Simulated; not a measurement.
Structure of amorphous Ti₂₀O₄₅P₂ (periodic cell):

```
CELL_PARAMETERS angstrom
      9.29182     0.13367     0.08144
      0.13367     9.37657     0.00137
      0.08144     0.00137     9.60818
ATOMIC_POSITIONS crystal
  Ti 0.20565 0.73101 0.20391
  Ti 0.96572 0.95636 0.63533
  Ti 0.32480 0.61095 0.94290
  Ti 0.78292 0.01489 0.20533
  Ti 0.00373 0.52744 0.41549
  Ti 0.55614 0.80762 0.01909
  Ti 0.71245 0.48315 0.90784
  Ti 0.27421 0.23541 0.88441
  Ti 0.26113 0.96783 0.39712
  Ti 0.70149 0.54054 0.23532
  Ti 0.91828 0.16050 0.94084
  Ti 0.25835 0.70422 0.59468
  Ti 0.57988 0.21812 0.09813
  Ti 0.35746 0.38896 0.24995
  Ti 0.55191 0.81818 0.38304
  Ti 0.69736 0.72176 0.70061
  Ti 0.24680 0.36523 0.55235
  Ti 0.57427 0.18151 0.47096
  Ti 0.96791 0.79799 0.94040
  Ti 0.86256 0.29843 0.65793
  O  0.89971 0.95576 0.03410
  O  0.17004 0.16510 0.40173
  O  0.69824 0.29898 0.55775
  O  0.53702 0.61085 0.93542
  O  0.80246 0.51756 0.07961
  O  0.32148 0.55811 0.15822
  O  0.56268 0.40059 0.22477
  O  0.78999 0.20166 0.08190
  O  0.24146 0.23593 0.70001
  O  0.37191 0.24056 0.12619
  O  0.46291 0.00005 0.39296
  O  0.96428 0.06874 0.26999
  O  0.95499 0.33005 0.32763
  O  0.12150 0.69808 0.02154
  O  0.92897 0.13745 0.51654
  O  0.33276 0.75885 0.39329
  O  0.87749 0.10978 0.75626
  O  0.66301 0.15904 0.29817
  O  0.40801 0.07377 0.86118
  O  0.57474 0.73197 0.54758
  O  0.04777 0.88515 0.79511
  O  0.29255 0.42494 0.90677
  O  0.41539 0.29457 0.44066
  O  0.60661 0.99450 0.08502
  O  0.56489 0.07309 0.64279
  O  0.56319 0.86397 0.80606
  O  0.19690 0.43859 0.36886
  O  0.72879 0.52899 0.71529
  O  0.34193 0.51902 0.59595
  O  0.86906 0.34604 0.85513
  O  0.80630 0.56024 0.38998
  O  0.34813 0.91780 0.64606
  O  0.11458 0.90970 0.51822
  O  0.02056 0.38948 0.58694
  O  0.10651 0.18651 0.96876
  O  0.04851 0.67000 0.28668
  O  0.83144 0.82511 0.61372
  O  0.37405 0.80662 0.04234
  O  0.08455 0.64117 0.55721
  O  0.20369 0.92820 0.22749
  O  0.73341 0.89084 0.33981
  O  0.79337 0.72064 0.89263
  O  0.59237 0.32750 0.94363
  O  0.59083 0.70923 0.20791
  O  0.27614 0.69389 0.78508
  P  0.46351 0.98358 0.73451
  P  0.00479 0.18244 0.37497
```

Methods: PBE, scalar-relativistic without spin-orbit coupling; r2SCAN, scalar-relativistic without spin-orbit coupling; HSE06, scalar-relativistic without spin-orbit coupling. Neutral PBE cell, which sets geometry, pressure and energy: sampling: a 2×2×2 Γ-centred mesh; Fermi-Dirac width 0.02 eV; no spin polarisation. Exact exchange is cut at the faces of this 9 Å cell, which leaves hybrid gaps a finite-size error.

The cell was made by melting and quenching with the CHGNet potential and then relaxed with DFT. O atoms were pushed apart under 1.9 Å during the dynamics, to hinder bonds among them. The hot cell started wider than the set density and was brought back towards it in steps. It is the lowest in DFT energy of 2 quenches. It is a model cell: composition and starting density were chosen by hand, and all elements were melted together. No dispersion term was used. Its density started from a set value of 3.45 and ended at 3.45 g/cm³. Cooling (nominally 300 K/ps over its main leg) ran many orders faster than in experiment, which tends to leave more defects and strain. One small periodic cell is one sample of the glass; other quenches scatter about these values. The volume was held where the preparation left it and the shape relaxed.

Question: Give the pressure, the energy against reference phases and the spacing of the highest filled and lowest empty levels.

Answer: 
| Property | Result |
|---|---|
| Pressure on a 2×2×2 Γ-centred mesh | 2.43 GPa |
| Largest force and stress component on that mesh (the relaxation ran on the zone centre alone) | 0.09 eV/Å and 2.4 GPa |
| Energy relative to anatase TiO2 + P2O5 (Fdd2) (lowest mix at this level among the phases computed, not always the ambient ones) | 0.113 eV/atom |
| Level gap on a 2×2×2 Γ-centred mesh (PBE) | 2.49 eV |
| Level gap at the zone centre (PBE) | 2.58 eV |
| Level gap at the zone centre (r2SCAN) | 2.89 eV |
| Level gap at the zone centre (HSE06) | 4.05 eV |
| Distance between the nearest levels spread over more than a fifth of the atoms or a third of the atoms of their main element (six at least) (PBE, zone centre) | 2.85 eV |

Question: At PBE and the zone centre, how localised are the states just below and above the Fermi level (participation number: the atoms over which a state spreads)?

Answer: The highest filled state is spread over 5.9 atoms' worth, largest on O59, with weights by element (charge in smoothed Voronoi cells) O 0.90, Ti 0.10, P 0.00. The lowest empty state is spread over 11.5 atoms' worth, largest on Ti13, with weights by element (charge in smoothed Voronoi cells) Ti 0.79, O 0.20, P 0.00.

At PBE the levels at the filled edge of the gap are localised (band-tail or defect states), and the nearest spread-out levels lie 2.9 eV apart at the zone centre.

Neighbours within Ti-Ti 3.12 Å, Ti-O 2.60 Å, Ti-P 2.74 Å, O-O 1.58 Å, O-P 2.08 Å, P-P 2.50 Å count as bonded. Two cations that share two anions don't count as bonded, nor two that share one unless they lie closer than Ti-Ti 3.04 Å, Ti-P 2.66 Å, P-P 2.29 Å.

Added carriers, by PBE, scalar-relativistic without spin-orbit coupling on the zone centre alone. Charged cells keep the cell fixed and stand in a uniform background, with no image correction, at a width of 0.01 eV; where the count is odd the moment is locked at 1 μB, unless the neutral cell bore moments. Each starts from the undistorted neutral geometry alone. PBE's self-interaction favours spread-out carriers, so it can miss traps that a hybrid finds.

Question: What happens at PBE when the cell takes an extra electron and the atoms relax?

Answer: Relaxation lowers the charged cell by 0.16 eV. The largest moves are O62 0.18 Å, Ti13 0.13 Å, Ti7 0.13 Å, O44 0.11 Å. The level that holds the added charge spreads over 8.2 atoms' worth, most on Ti13 (weight 0.22): a partly localised carrier. Bonds broken: Ti7-O62. Bonds formed: Ti6-O62. Made neutral again at that geometry, the cell lies +0.26 eV from the neutral start.

Question: What happens at PBE when the cell takes a hole and the atoms relax?

Answer: Relaxation lowers the charged cell by 0.35 eV. The largest moves are O53 0.18 Å, O49 0.13 Å, O54 0.13 Å, O59 0.12 Å. The level that was emptied spreads over 3.4 atoms' worth, most on O59 (weight 0.52): a localised (trapped) carrier, which neighbours of that atom can share. No bond crosses its cut-off with a change of over 0.15 Å (metal-metal contacts aside). Made neutral again at that geometry, the cell lies +0.68 eV from the neutral start.
